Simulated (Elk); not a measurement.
# Converging the k-point mesh: Eu (Im-3m, 1 atom in the cell)

```
Eu
1.0
   -2.27855     2.27855     2.27855
    2.27855    -2.27855     2.27855
    2.27855     2.27855    -2.27855
Eu
1
Direct
  0.00000   0.00000   0.00000
```
Moments meant for the start (each program seeds them in its own way; μB, in the order of the atoms Eu): 7.0.

Method of the run: PBE, all-electron FP-LAPW, Elk's shipped species files, APW+lo basis with extra local orbitals (Elk).

Base settings: xctype = 20; spinpol = true; rgkmax = 7.5; stype = 3; swidth = 0.00367493 Ha; ngridk = 6 6 6; reducebf = 0.5; gmaxvr = 16 1/bohr; nxlo = 2; lorbcnd = true.

Only quantities that move along the ladder and can be compared are tabulated.

Core times come from one kind of shared machine, to one figure; runs under 30 s give none.

The starting cell has typed, rounded lattice constants, without a prior relaxation at this level. Its lattice was rescaled by up to half a per cent. With one magnetic atom in the cell only a parallel order is possible. With U or open f shells several self-consistent states can exist. The f electrons are in the valence without U or exact exchange, which can misplace them near the Fermi level. Spin-orbit terms, which matter for f shells, are left out. Values depend on the basis (sphere radii, cutoffs, local orbitals), which need not be converged.

| ngridk | free energy less the last step's (meV/atom) | net moment (μB/atom) | core time / last (rough) |
|---|---|---|---|
| 2 2 2 | -360.79 | 7.094 | – |
| 4 4 4 | -4.23 | 7.435 | – |
| 6 6 6 | 1.11 | 7.530 | – |
| 7 7 7 | 0.87 | 7.562 | – |
| 9 9 9 | 3.12 | 7.503 | – |
| 11 11 11 | 1.10 | 7.504 | 0.3 |
| 13 13 13 | -0.39 | 7.506 | 0.3 |
| 16 16 16 | -0.50 | 7.514 | 0.5 |
| 18 18 18 | 1.53 | 7.513 | 0.5 |
| 22 22 22 | 0.00 | 7.514 | 1 |

Coarsest ngridk that holds the net moment within 0.02 μB/atom of the last step, with all finer ones: 9 9 9; the step before is off by 0.048 μB/atom.

Coarsest ngridk that holds the free energy within 5 meV/atom of the last step, with all finer ones: 4 4 4; the step before is off by 360 meV/atom.
